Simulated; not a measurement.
1T (CdI2-type) VBr2, treated with LC-ωPBE (plane waves, PAW).

Run with plane-wave cutoff 460 eV, 9×9×4 k mesh (along the axes of the cell as run), Fermi–Dirac smearing 0.01 eV, spin-polarised start, scalar-relativistic PAW data made under PBE.

Cell (relaxed at this level):

```
CELL_PARAMETERS angstrom
      3.81024     0.00000     0.00000
     -1.90512     3.29976     0.00000
      0.00000     0.00000     6.84477
ATOMIC_POSITIONS crystal
  V  0.00000 0.00000 0.00000
  Br 0.33333 0.66667 0.21346
  Br 0.66667 0.33333 0.78654
```

Problem. Predict the band gap and direct gap at Γ.

Solution. 
- band gap: 9.68 eV (on the SCF k mesh)
- direct gap at Γ: 10.55 eV

Note: the magnetic order was assumed to be ferromagnetic (3 μB per cell), not searched for or taken from measurement; the cell comes from a level without a dispersion term, which matters for the spacing of layers, chains or molecules; the relaxation could not lower the start's symmetry, so the cell can be a saddle point above a distorted one; the cell has widely spaced layers and the level no dispersion term, so their spacing and the moduli can rest on weak binding.

LC-ωPBE has full, unscreened exact exchange at long range, which makes the gaps of solids far too wide, so these values are the level's own and not estimates of the measured gap. Spin–orbit coupling is not included.

It cost very roughly 4 core-hours of CPU time.

The program is a first-principles code.
